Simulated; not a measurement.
InAs, response to strain

Start from InAs in the zinc blende structure (space group F-43m, No. 216; a = 6.186 Å). Axes: x, y, z lie along the cube axes.

Strains are applied to the cell and any free atomic positions relax; under biaxial strain the out-of-plane vector relaxes too.

Level of theory: PBE, PAW, cutoff 420 eV, without spin-orbit coupling.

Notes on the quantities. energy relative to the base: free energy F; pressure: mean of the normal stresses, compression positive.

| case | energy relative to the base | pressure | shortest interatomic distance |
|---|---|---|---|
| base | 0 meV/atom | 0.0 GPa | 2.679 Å |
| biaxial strain −3.00 %, plane normal [001], relaxed out of plane | +12 meV/atom | 1.5 GPa | 2.654 Å |
| biaxial strain −2.50 %, plane normal [001], relaxed out of plane | +8.4 meV/atom | 1.2 GPa | 2.658 Å |
| biaxial strain −2.00 %, plane normal [001], relaxed out of plane | +5.3 meV/atom | 1.0 GPa | 2.662 Å |
| biaxial strain −1.50 %, plane normal [001], relaxed out of plane | +3.0 meV/atom | 0.7 GPa | 2.666 Å |
| biaxial strain −1.00 %, plane normal [001], relaxed out of plane | +1.3 meV/atom | 0.5 GPa | 2.671 Å |
| biaxial strain −0.50 %, plane normal [001], relaxed out of plane | +0.3 meV/atom | 0.2 GPa | 2.675 Å |
| biaxial strain +0.50 %, plane normal [001], relaxed out of plane | +0.3 meV/atom | -0.2 GPa | 2.683 Å |

The mesh was chosen for an insulator and is coarse for the gapless case. Stability against distortions was not tested. All final runs are without spin polarisation.
